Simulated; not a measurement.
## TiC: energy against volume

TiC (rock salt, Fm-3m, 10.170 Å³/atom at rest, cube axes along x, y and z) under an equal strain ε along all three axes. PBE in a plane-wave DFT program (PAW, default set), 420 eV, 23×23×23 Γ-centred mesh, Fermi-Dirac smearing 0.10 eV; ions are relaxed within the symmetry of each cell.

Here V stands for volume and E for E less E0.

| volume (Å³/atom) | E less E0 (meV/atom) | pressure (GPa) |
|---|---|---|
| 9.571 | 30.28 | 17.13 |
| 9.719 | 16.75 | 12.43 |
| 9.867 | 7.31 | 8.02 |
| 10.018 | 1.80 | 3.88 |
| 10.170 | 0.00 | 0.00 |
| 10.323 | 1.79 | -3.63 |
| 10.478 | 7.00 | -7.04 |
| 10.634 | 15.48 | -10.22 |
| 10.792 | 27.07 | -13.20 |
| 11.113 | ? | ? |

Fit E against V with the third-order Birch-Murnaghan form, a cubic in V^(-2/3), and predict the withheld value at V = 11.113.

With u = V^(-2/3) - 0.213, the rows have u = 0.008834, 0.006576, 0.004375, 0.002185, 0.000036, -0.002074, -0.004160, -0.006207, -0.008230. Least squares gives E = 0.004 - 44.24·u + 393724·u² - 71879·u³. Residuals (row less fit): -0.010, 0.031, -0.031, 0.014, -0.003, 0.000, -0.007, 0.015, -0.006; standard error 0.022 (degrees of freedom: 5). Its minimum lies at u = 0.000056, so V0 = (0.213056)^(-3/2) = 10.17. There d²E/du² = 787400 and d³E/du³ = -431300, so B0 = (4/9) × 10.17^(-7/3) × 787400 × 0.160218 = 250 GPa (the last factor turns the table's units into GPa). At the withheld row, u = -0.012193, so E = 0.004 - 44.24 × (-0.012193) + 393724 × (-0.012193)² - 71879 × (-0.012193)³ = 59.208 meV/atom. The calculation gives 59.05 meV/atom, 0.158 meV/atom below the prediction (0.3 % of the range of E, the withheld row included). The row lies outside the fitted rows, so this is an extrapolation. From the scatter of the fitted rows alone, a prediction at this place has a standard error of 0.091 meV/atom, so the miss is 1.7 times that. The fit uses the volumes as rounded in the table; this rounding, rather than the Birch-Murnaghan form, accounts for most of the scatter and of the miss.

In a metal these values are sensitive to mesh and smearing; energies are taken to zero smearing, stresses follow the free energy. Other structures, which can take over under pressure, weren't tried. Rows are the converged runs of the series near zero and its far end; series whose fitted rows scatter by over a few per cent of the range, as at a crossing or softening among them, aren't shown in this form.
